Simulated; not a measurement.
System: antifluorite Li2Te. Method: BLYP (plane waves, PAW).

Settings: plane-wave cutoff 520 eV, 10×10×10 k mesh, Fermi–Dirac smearing 0.01 eV, scalar-relativistic PAW data made under PBE.

Results at a series of volumes:

| V (Å³/atom) | E − E_lowest (meV/atom) | P (GPa) |
|---|---|---|
| 22.590 | 7.11 | 1.662 |
| 23.071 | 3.05 | 1.052 |
| 23.552 | 0.74 | 0.500 |
| 24.032 | 0.00 | 0.000 |
| 24.513 | 0.69 | -0.453 |
| 24.994 | 2.68 | -0.864 |
| 25.474 | 5.84 | -1.236 |

Estimate the bulk modulus from the pressures at 23.552 and 24.513 Å³/atom, and compare it with a fit to all energies.

B = −V dP/dV. Between V = 23.552 and 24.513 Å³/atom, dP/dV = (-0.453 − (0.500))/(24.513 − 23.552) = -0.992 GPa per Å³/atom; at the midpoint 24.032 Å³/atom this gives B ≈ 23.8 GPa. The third-order Birch–Murnaghan fit gives V0 = 24.032 Å³/atom, B0 = 23.8 GPa, B′ = 3.9, which lies within 1 % of that estimate.

Measured, for comparison: equilibrium volume per atom 23.06 Å³/atom (temperature not stated, no zero-point or thermal correction; as tabulated in Syrotyuk et al. (2015), arXiv:1510.06546). Computed (rounded) less measured: equilibrium volume per atom +4.2 %.

Spin–orbit coupling is not included.
